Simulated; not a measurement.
**Worked sum: surface energy of the Pt(100) slab, the mean of its two faces**

We look at the surface energy of the Pt(100) slab, the mean of its two faces. Reaction: 9 Pt (fcc) → cell A.

A: a slab of Pt (fcc, Fm-3m) cut along (100), 9 atoms, square cell of 2.81 Å (7.9 Å²), symmetry P4/mmm within 0.02 Å, 15.8 Å thick under 16 Å of vacuum, in-plane vectors held at the crystal's; planes from bottom to top: Pt × 9; all atoms within 0.5 Å of the crystal's sites, in a cell too small to show a reconstruction; spin state with PBE: run without spin.

The program with PAW potentials; structures come from PBE relaxations, nuclei static, no net charge. The program runs with its PAW set soft_1. Other levels take these structures. The lattices are those relaxed with PBE, so at other levels the solids can be strained, which adds to the spread. A dispersion term (D3(BJ), or D4 for r2SCAN) was computed beside these levels and is taken off wherever the name lacks it. Spin-orbit coupling is left out.

Total energies of the cells in eV, at zero smearing width. They compare only within one column; the weights balance every element.

```json
[
 {"cell": "A: Pt(100) slab", "atoms": "9", "weight": "+1", "PBE": "-112720.55615", "r2SCAN+D4": "-112844.10280"},
 {"cell": "Pt (fcc)", "atoms": "1", "weight": "−9", "PBE": "-12524.71046", "r2SCAN+D4": "-12538.49515"}
]
```

PBE: (-112720.55615) − 9 × (-12524.71046) = 1.8379 eV; dividing by 2 × 7.888 Å² and converting at 16.022 J/m² per eV/Å² gives 1.87 J/m².

r2SCAN+D4: (-112844.10280) − 9 × (-12538.49515) = 2.3536 eV; dividing by 2 × 7.888 Å² and converting at 16.022 J/m² per eV/Å² gives 2.39 J/m².
